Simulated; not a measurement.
Levels about the gap of amorphous Si18B8C12N26 (64 atoms in a cell of 831 Å³, 2.20 g/cm³; zone centre alone, so wide bands show as single levels with stretches between that a denser mesh fills), at the geometry that PBE relaxed, where it gives -6.4 GPa on a denser mesh. The participation number counts the atoms over which a state spreads; weights are charges in smoothed Voronoi cells. The levels come from a single point, so bond lengths are those of that geometry. Method of the levels: r2SCAN, scalar-relativistic without spin-orbit coupling. Sampling: the zone centre alone; Fermi-Dirac width 0.01 eV; collinear spin, started from moments on atoms (at the end a net moment of 0.0 μB, with unpaired spins of both signs, a broken-symmetry state; no other order was tried). The spacing between the highest filled and lowest empty level is a value of this cell at the zone centre alone, and a denser mesh may narrow it.

A CHGNet melt-quench gave the starting glass, which DFT then relaxed. N atoms were pushed apart under 1.9 Å during the dynamics, to hinder bonds among them. The hot cell started wider than the set density and was brought back towards it in steps. It is the lowest in DFT energy of 2 quenches. It is a model cell: composition and starting density were chosen by hand, and all elements were melted together. No dispersion term was used. Its density started from a set value of 2.20 and ended at 2.20 g/cm³. The simulated quench (nominally 500 K/ps over its main leg) is rapid and tends to freeze in more defects than a deposited or slowly cooled glass has. Values belong to this one cell and scatter from quench to quench. The volume was held where the preparation left it and the shape relaxed, at a PBE pressure of -6.4 GPa (tension). Stress components on the final sampling reach 6.5 GPa. On a 2×2×2 Γ-centred mesh force components of up to 0.37 eV/Å stay, since the relaxation ran on the zone centre alone.

```json
[
 {"E - E(highest filled), eV": "-1.04", "filling": "filled", "spin": "dn", "participation number": "10.8", "largest on": "N, 2 neighbours", "weight Si": "0.16", "weight C": "0.28", "weight N": "0.49", "weight B": "0.07"},
 {"E - E(highest filled), eV": "-0.67", "filling": "filled", "spin": "up", "participation number": "6.3", "largest on": "C, 3 neighbours", "weight Si": "0.11", "weight C": "0.46", "weight N": "0.40", "weight B": "0.03"},
 {"E - E(highest filled), eV": "-0.67", "filling": "filled", "spin": "dn", "participation number": "6.4", "largest on": "C, 3 neighbours", "weight Si": "0.11", "weight C": "0.45", "weight N": "0.40", "weight B": "0.03"},
 {"E - E(highest filled), eV": "-0.31", "filling": "filled", "spin": "dn", "participation number": "13.2", "largest on": "Si, 2 neighbours", "weight Si": "0.45", "weight C": "0.19", "weight N": "0.30", "weight B": "0.06"},
 {"E - E(highest filled), eV": "-0.27", "filling": "filled", "spin": "up", "participation number": "10.3", "largest on": "Si, 2 neighbours", "weight Si": "0.51", "weight C": "0.18", "weight N": "0.27", "weight B": "0.04"},
 {"E - E(highest filled), eV": "-0.18", "filling": "filled", "spin": "dn", "participation number": "11.7", "largest on": "C, 3 neighbours", "weight Si": "0.20", "weight C": "0.39", "weight N": "0.33", "weight B": "0.08"},
 {"E - E(highest filled), eV": "0.00", "filling": "filled", "spin": "up", "participation number": "17.7", "largest on": "C, 3 neighbours", "weight Si": "0.15", "weight C": "0.46", "weight N": "0.35", "weight B": "0.05"},
 {"E - E(highest filled), eV": "0.34", "filling": "empty", "spin": "up", "participation number": "19.4", "largest on": "C, 3 neighbours", "weight Si": "0.14", "weight C": "0.43", "weight N": "0.35", "weight B": "0.08"},
 {"E - E(highest filled), eV": "0.53", "filling": "empty", "spin": "dn", "participation number": "18.0", "largest on": "C, 3 neighbours", "weight Si": "0.19", "weight C": "0.44", "weight N": "0.25", "weight B": "0.12"},
 {"E - E(highest filled), eV": "0.70", "filling": "empty", "spin": "up", "participation number": "13.9", "largest on": "C, 3 neighbours", "weight Si": "0.22", "weight C": "0.47", "weight N": "0.22", "weight B": "0.10"},
 {"E - E(highest filled), eV": "0.74", "filling": "empty", "spin": "dn", "participation number": "17.2", "largest on": "C, 3 neighbours", "weight Si": "0.13", "weight C": "0.45", "weight N": "0.36", "weight B": "0.06"},
 {"E - E(highest filled), eV": "0.85", "filling": "empty", "spin": "dn", "participation number": "20.8", "largest on": "C, 3 neighbours", "weight Si": "0.18", "weight C": "0.49", "weight N": "0.27", "weight B": "0.06"},
 {"E - E(highest filled), eV": "0.93", "filling": "empty", "spin": "up", "participation number": "13.4", "largest on": "C, 3 neighbours", "weight Si": "0.29", "weight C": "0.37", "weight N": "0.28", "weight B": "0.07"},
 {"E - E(highest filled), eV": "0.97", "filling": "empty", "spin": "dn", "participation number": "15.1", "largest on": "C, 3 neighbours", "weight Si": "0.29", "weight C": "0.34", "weight N": "0.28", "weight B": "0.08"}
]
```

Most localised among these is the filled level at -0.67 eV, on a C atom, which has 3 neighbours (C 1.43 Å, C 1.44 Å, Si 1.95 Å).
